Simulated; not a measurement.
A structure of (Al,Ga)N alloy cell AlGaN2 (wurtzite start) off equilibrium:

```
CELL_PARAMETERS angstrom
      6.34616    -0.00026    -0.00008
     -0.00022     5.49539     0.00016
     -0.00006     0.00015     5.12036
ATOMIC_POSITIONS crystal
  Ga 0.00171 0.33170 0.99894
  Ga 0.49818 0.33453 0.99950
  Al 0.25135 0.83417 0.99992
  Ga 0.74850 0.83280 0.99894
  Al 0.25138 0.16509 0.49881
  Al 0.74861 0.16765 0.49809
  Al 0.49874 0.66662 0.49881
  Ga 0.00127 0.66737 0.49770
  N  0.00077 0.32410 0.38320
  N  0.49911 0.33513 0.38499
  N  0.25696 0.83740 0.37279
  N  0.74346 0.83682 0.38308
  N  0.25060 0.15786 0.87108
  N  0.74944 0.16813 0.86956
  N  0.49343 0.67021 0.87105
  N  0.00650 0.67041 0.88152
```

Calculation: PBE (plane waves to 420 eV, PAW). Scalar-relativistic, without spin–orbit coupling. Its k-point mesh 3×4×4, Fermi–Dirac width 0.01 eV.

### Question
What forces act on the atoms (eV/Å, in the order given), and what is the pressure?

### Answer
```csv
atom,Fx,Fy,Fz
Ga1,0.003,-0.054,-0.033
Ga2,0.003,-0.050,-0.046
Al3,0.039,0.035,-0.055
Ga4,-0.004,0.070,-0.035
Al5,0.059,-0.042,-0.059
Al6,-0.056,-0.015,-0.038
Al7,-0.033,0.043,-0.072
Ga8,0.033,0.020,-0.013
N9,-0.040,0.005,0.094
N10,0.051,-0.015,0.153
N11,-0.017,-0.001,-0.054
N12,0.009,0.006,0.103
N13,-0.011,-0.040,-0.019
N14,-0.002,0.027,-0.054
N15,-0.022,0.000,-0.009
N16,-0.012,0.011,0.138
```

Pressure: 0.59 GPa.
